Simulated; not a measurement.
Results of PBEsol (PAW) for Ca₄Sb₂O (I4/mmm, No. 139, 7 atoms in the cell; start mp-13660).

Numerical settings: plane-wave cutoff 500 eV, 12×12×12 k mesh, Fermi–Dirac smearing 0.05 eV, scalar-relativistic PAW data made under PBE.

Cell (relaxed at this level):

```
CELL_PARAMETERS angstrom
     -2.32007     2.32007     8.06082
      2.32007    -2.32007     8.06082
      2.32007     2.32007    -8.06082
ATOMIC_POSITIONS crystal
  Ca 0.66483 0.66483 0.00000
  Ca 0.33517 0.33517 0.00000
  Ca 0.00000 0.50000 0.50000
  Ca 0.50000 0.00000 0.50000
  Sb 0.86052 0.86052 0.00000
  Sb 0.13948 0.13948 0.00000
  O  0.50000 0.50000 0.00000
```

### Question
What does this level give for the band gap?

### Answer

* **band gap**: 0.81 eV (on the SCF k mesh)

Note: the relaxation could not lower the start's symmetry, so the cell can be a saddle point above a distorted one.

Spin–orbit coupling is not included.

Computed values are for the static lattice.

The result took very roughly 6 core-minutes.

A start named mp-… is a Materials Project structure, which need not be a measured phase.
